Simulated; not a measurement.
Start of a relaxation of a bare Pd wire along [110], 19 atoms a period:

```xyz
19
Lattice="22.5000 0.0000 0.0000 0.0000 19.0000 0.0000 0.0000 0.0000 2.7860" Properties=species:S:1:pos:R:3 pbc="T T T"
Pd     5.6780     9.5000     0.0000
Pd     7.0710     7.5300     1.3930
Pd     7.0710    11.4700     1.3930
Pd     8.4640     5.5600     0.0000
Pd     8.4640     9.5000     0.0000
Pd     8.4640    13.4400     0.0000
Pd     9.8570     7.5300     1.3930
Pd     9.8570    11.4700     1.3930
Pd    11.2500     5.5600     0.0000
Pd    11.2500     9.5000     0.0000
Pd    11.2500    13.4400     0.0000
Pd    12.6430     7.5300     1.3930
Pd    12.6430    11.4700     1.3930
Pd    14.0360     5.5600     2.7860
Pd    14.0360     9.5000     2.7860
Pd    14.0360    13.4400     2.7860
Pd    15.4290     7.5300     1.3930
Pd    15.4290    11.4700     1.3930
Pd    16.8220     9.5000     2.7860
```

All values below come from PBE (plane waves to 420 eV, PAW). Mesh 1×1×22. No spin polarisation, so a magnetic state wasn't tested. It repeats along c; a and b span vacuum. An idealised model, cut from the bulk lattice. Fermi–Dirac width 0.05 eV. Atoms and the period are free.

### Question
What does it relax into, and how much energy is released?

### Answer
The free energy falls by 0.376 eV a period.

```xyz
19
Lattice="22.5000 0.0000 0.0000 0.0000 19.0000 0.0000 0.0000 0.0000 2.6937" Properties=species:S:1:pos:R:3 pbc="T T T"
Pd     5.8920     9.5000     0.0000
Pd     7.1200     7.4267     1.3468
Pd     7.1200    11.5733     1.3468
Pd     8.5493     5.5060     0.0000
Pd     8.5360     9.5000     0.0000
Pd     8.5493    13.4940     0.0000
Pd     9.8937     7.4809     1.3468
Pd     9.8937    11.5191     1.3468
Pd    11.2500     5.4363     0.0000
Pd    11.2500     9.5000     0.0000
Pd    11.2500    13.5637     0.0000
Pd    12.6063     7.4809     1.3468
Pd    12.6063    11.5191     1.3468
Pd    13.9507     5.5060     2.6937
Pd    13.9640     9.5000     2.6937
Pd    13.9507    13.4940     2.6937
Pd    15.3800     7.4267     1.3468
Pd    15.3800    11.5733     1.3468
Pd    16.6080     9.5000     2.6937
```
